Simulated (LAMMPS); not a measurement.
Impacts of C atoms on a fresh (001) slab of C (diamond structure) at 300 K, 65° from the normal (azimuth 22°), from 28 at 200 eV down to 8 at 1000 eV; slab depth and time followed grow with the energy.

Model: classical MD, pair style tersoff/zbl, file SiC.tersoff.zbl, run in LAMMPS.

| energy (eV) | mean depth of stopped ions (Å) |
|---|---|
| 200 | 0.160 |
| 300 | 1.83 |
| 500 | 6.40 |
| 1000 | 29.3 |

### Question
Fit a power law, ln y = a + b ln x, to these rows (x is the first column, y the second) and predict the run at x = 750.

### Answer
Least squares gives a = -17.541 and b = 3.074. At x = 750 the fit predicts 16.6 Å. The run itself gave 12 ± 3 Å, so the fit is 36 % high. The exponent itself means little: the mean depth at 200 eV is 0.16 ± 0.25 Å, zero within its standard error, and its logarithm weighs heavily on the slope. The depth at 1000 eV is also rough, at 29 ± 5 Å.

Caution: the (001) face starts bulk-cut, without dimer rows.

Caution: depths under zero lie above the old surface, the extra atoms can include the ion, and sites are counted after a short relaxation.

Caution: no electronic stopping, which lengthens ranges.
